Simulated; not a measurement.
## Effect of uniaxial stress, 8 GPa tension along z on VN

Take VN in the rock salt structure (space group Fm-3m, No. 225; a = 4.119 Å; ferromagnetic; relaxed with 0.1 eV smearing) as the base. Axes: x, y, z lie along the cube axes.

One thing is altered: uniaxial stress, 8 GPa tension along z; all other stress components relax to zero.

Level of theory: DFT with r2SCAN, PAW potentials and a 500 eV plane-wave cutoff, no spin-orbit coupling, earlier PAW set. Settings: 24×24×24 k-points, 0.1 eV Fermi–Dirac smearing.

The volume per atom grows by 0.17 Å³ (8.74 Å³ → 8.91 Å³) and the space group changes from Fm-3m (No. 225) to I4/mmm (No. 139). The shortest interatomic distance drops by 0.0045 Å (2.060 Å → 2.055 Å) and the band gap remains zero. The magnetic state is still ferromagnetic and the largest site moment goes up by 0.204 μB to 0.88 μB. The strain response (xx, yy, zz) comes out as (−0.22, −0.22, +2.36) % and the secant Young's modulus along z comes out as 340 GPa. The mean lateral Poisson ratio is 0.09.

Final structure:

```
VN
1.0
    0.00000     2.05523     2.10829
    2.05523     0.00000     2.10829
    2.05523     2.05523     0.00000
N V
1 1
Direct
  0.00000   0.00000   0.00000
  0.50000   0.50000   0.50000
```

Cost of the whole job for the changed cell (relaxation, final SCF and bands): around 11 core-minutes (rough).

Other magnetic orders, which the real material may have, were not ruled out. Beyond what the load breaks, stability against distortions was not tested. Starting moments died away, wholly or in part, for the base; another magnetic solution may exist.
